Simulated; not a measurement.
Consider Si in the diamond structure (space group Fd-3m, No. 227).

```
CELL_PARAMETERS angstrom
      0.00000     2.71688     2.71688
      2.71688     0.00000     2.71688
      2.71688     2.71688     0.00000
ATOMIC_POSITIONS crystal
  Si 0.00000 0.00000 0.00000
  Si 0.25000 0.25000 0.25000
```

Cartesian axes are those of the cell as printed.

The values are results of plane-wave PAW DFT at the PBEsol level (unnamed code 420 eV), no spin-orbit coupling, not measurements.

Strains are applied to the cell and any free atomic positions relax.

One change was made to it. Results:

```csv
quantity,base,after
"valence-band top at Γ (three highest levels, from the VBM)","0.00, 0.00, 0.00 eV","0.00, -0.15, -0.27 eV"
band gap,0.47 eV,0.25 eV
energy relative to the base (free energy F),0 meV/atom,+3.8 meV/atom
```

What was done to the base?
A) tensor shear ε_xy = +1.71 %
B) tensor shear ε_xy = +1.43 %
C) tensor shear ε_xy = +0.29 %
D) tensor shear ε_xy = +0.86 %

B, tensor shear ε_xy = +1.43 %. For comparison, the band gap in the other runs: tensor shear ε_xy = +1.71 % gives 0.18 eV; tensor shear ε_xy = +0.86 % gives 0.36 eV; tensor shear ε_xy = +0.29 % gives 0.44 eV.

No phonon test of stability was made. The zero or small gap of Si under tensor shear ε_xy = +1.43 % and Si under tensor shear ε_xy = +1.71 % can change with the level of theory.
